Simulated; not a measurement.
## TiC, pressure series

Start from TiC in the rock salt structure (space group Fm-3m, No. 225; a = 4.328 Å).

Cell and atoms are relaxed at each pressure.

All numbers come from Kohn–Sham DFT with the r2SCAN functional, run with PAW and 500 eV plane waves, without spin-orbit coupling.

Notes on the quantities. enthalpy: H = E + PV relative to the base's energy.

```csv
change,volume per atom,enthalpy
base,10.13 Å³,–
pressure −2 GPa,10.21 Å³,-0.13 eV/atom
pressure −1 GPa,?,-0.06 eV/atom
pressure 0.3 GPa,10.12 Å³,+0.02 eV/atom
pressure 0.7 GPa,10.11 Å³,+0.04 eV/atom
pressure 1.5 GPa,10.08 Å³,+0.09 eV/atom
pressure 3 GPa,10.02 Å³,+0.19 eV/atom
pressure 5 GPa,9.95 Å³,+0.31 eV/atom
pressure 7.5 GPa,9.86 Å³,+0.47 eV/atom
pressure 10 GPa,9.78 Å³,+0.62 eV/atom
```

### Question
Complete the table.

### Answer

- pressure −1 GPa, volume per atom: 10.17 Å³

Load acts through the strain it causes; cell and atoms are relaxed under it. Stability against distortions was not tested. No other phases were tried under pressure. All final runs are without spin polarisation.
